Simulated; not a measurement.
We consider ZrCl4 (P2/c, No. 13), described by PBE0 (plane waves, PAW).

Numerical settings: plane-wave cutoff 500 eV, 4×4×4 k mesh, gaussian smearing 0.02 eV, scalar-relativistic PAW data made under PBE.

Cell (relaxed with r²SCAN):

```
CELL_PARAMETERS angstrom
      6.50733     0.00000     0.00063
      0.00000     7.60549     0.00000
     -1.99731     0.00000     5.96024
ATOMIC_POSITIONS crystal
  Zr 0.00000 0.83798 0.75000
  Zr 0.00000 0.16202 0.25000
  Cl 0.75002 0.35760 0.02388
  Cl 0.24998 0.64240 0.97612
  Cl 0.24998 0.35760 0.47612
  Cl 0.75002 0.64240 0.52388
  Cl 0.22196 0.89489 0.49643
  Cl 0.77804 0.10511 0.50357
  Cl 0.77804 0.89489 0.00357
  Cl 0.22196 0.10511 0.99643
```

**Question.** What does this level give for the band gap?

**Answer.** 
- band gap = 5.70 eV (on the SCF k mesh)

Note: cell and atoms aren't relaxed at this level (largest force component 0.16 eV/Å, pressure -0.2 GPa); the cell has widely spaced layers and the level no dispersion term, so their spacing and the moduli can rest on weak binding.

Spin–orbit coupling is not included.

Static lattice: no zero-point or thermal effects.

Computing time: about 13 core-minutes (a rough figure).
